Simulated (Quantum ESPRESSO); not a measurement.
# Quick settings and what they miss: the (001) slab of Y (cut from a parent of space group no. 194; 4 atoms in the cell)

Self-consistent single point.

```
CELL_PARAMETERS angstrom
      3.65055     0.00000     0.00000
     -1.82528     3.16147     0.00000
      0.00000     0.00000    20.73850
ATOMIC_POSITIONS crystal
  Y  0.00000 0.00000 0.71068
  Y  0.00000 0.00000 0.42977
  Y  0.33333 0.66667 0.28932
  Y  0.66667 0.33333 0.57023
```

Method: PBE, SSSP 1.1.2 efficiency (PBE) pseudopotentials (plane waves; Quantum ESPRESSO).

Base settings: ecutwfc = 40 Ry; ecutrho = 320 Ry; occupations = smearing; smearing = fermi-dirac; degauss = 0.0073499 Ry; mixing_mode = local-TF; potentials = {Y: Y_pbe_v1.uspp.F.UPF}; K_POINTS = automatic 14 14 1 0 0 0; conv_thr = 1e-10 Ry; mixing_beta = 0.3.

Tight run (finer mesh or higher cutoff; not a proven limit): ecutwfc: 40 Ry → 56 Ry; ecutrho: 320 Ry → 448 Ry; conv_thr: 1e-10 Ry → 7.3e-11 Ry; K_POINTS: automatic 14 14 1 0 0 0 → automatic 19 19 1 0 0 0. It gave Fermi level (on the code's own zero) 3.93 eV; pressure averaged over the cell with its vacuum -1.16 GPa; largest force (vector length) 0.269 eV/Å.

Quick runs, as changes from the base:
- A: the base itself
- B: ecutwfc: 40 Ry → 20 Ry; ecutrho: 320 Ry → 160 Ry; smearing: fermi-dirac → gaussian; degauss: 0.0073499 Ry → 0.0099958 Ry; conv_thr: 1e-10 Ry → 7.3e-05 Ry; K_POINTS: automatic 14 14 1 0 0 0 → automatic 2 2 1 0 0 0
- C: ecutwfc: 40 Ry → 24 Ry; ecutrho: 320 Ry → 192 Ry; conv_thr: 1e-10 Ry → 7.3e-06 Ry; K_POINTS: automatic 14 14 1 0 0 0 → automatic 1 1 1 0 0 0
- D: ecutwfc: 40 Ry → 28 Ry; ecutrho: 320 Ry → 224 Ry; conv_thr: 1e-10 Ry → 7.3e-06 Ry; K_POINTS: automatic 14 14 1 0 0 0 → automatic 4 4 1 0 0 0
- E: ecutwfc: 40 Ry → 32 Ry; ecutrho: 320 Ry → 256 Ry; K_POINTS: automatic 14 14 1 0 0 0 → automatic 6 6 1 0 0 0
- F: ecutwfc: 40 Ry → 24 Ry; ecutrho: 320 Ry → 192 Ry; K_POINTS: automatic 14 14 1 0 0 0 → automatic 3 3 1 0 0 0

Energies are extrapolated to zero smearing width, which holds to low order in the width alone (under cold and Methfessel-Paxton smearing the free energy itself is taken).

The count of work is k-points × plane waves × bands × iterations; it is no time. Core times come from one kind of shared machine and are given to one figure; runs under 30 s give none.

The starting cell was generated: these elements placed on a structure prototype, without a prior relaxation; it need not be a known phase or ordering of this composition. The slab is cut from that crystal, and its faces are unrelaxed. Its lattice was rescaled in the plane by a random factor within 2.5 % of one. The two faces of this cut differ, and no dipole correction was used.

| run | energy less tight (meV/atom) | largest miss in a force vector (eV/Å) | count of work / tight | core time / tight (rough) |
|---|---|---|---|---|
| A | 4.1 | 0.001 | 0.32 | 0.3 |
| B | -462.5 | 0.141 | 0.0089 | 0.03 |
| C | -1760.3 | 3.419 | 0.0044 | 0.03 |
| D | 58.1 | 0.025 | 0.020 | 0.04 |
| E | 3.2 | 0.008 | 0.059 | 0.08 |
| F | 97.9 | 0.094 | 0.020 | 0.06 |

Among the runs at the tight run's level, the energy misses run from 3.2 to 1760.3 meV/atom.
